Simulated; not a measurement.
## ZrC under a change: tensor shear ε_xy = +1.71 %

Base system: ZrC in the rock salt structure (space group Fm-3m, No. 225; a = 4.709 Å; relaxed with 0.1 eV smearing). Axes: x, y, z lie along the cube axes.

It is then changed as follows: tensor shear ε_xy = +1.71 % (engineering shear γ = 0.0342); the atoms relax in the strained cell.

Level of theory: PBE/PAW, no spin-orbit coupling. Γ-centred 21×21×21 mesh, Fermi–Dirac width 0.1 eV.

- Volume per atom: 13.05 Å³ (base 13.05 Å³)
- Space group: Immm (No. 71) (base Fm-3m (No. 225))
- Shortest interatomic distance: 2.354 Å (base 2.354 Å)
- Energy relative to the base (free energy F): +7.3 meV/atom
- Pressure (mean of the normal stresses, compression positive): 0.1 GPa (base 0.0 GPa)
- Band gap: zero (base zero)
- Stress (xx, yy, zz, yz, xz, xy; compression positive): (0.1, 0.1, 0.0, 0.0, 0.0, -5.2) GPa

Final structure:

```xyz
2
Lattice="0.0403 2.3544 2.3544 2.3544 0.0403 2.3544 2.3947 2.3947 0.0000" Properties=species:S:1:pos:R:3 pbc="T T T"
Zr     0.0000     0.0000     0.0000
C      2.3947     2.3947     2.3544
```

Whether these cells are dynamically stable was not tested. The final runs are not spin-polarised.
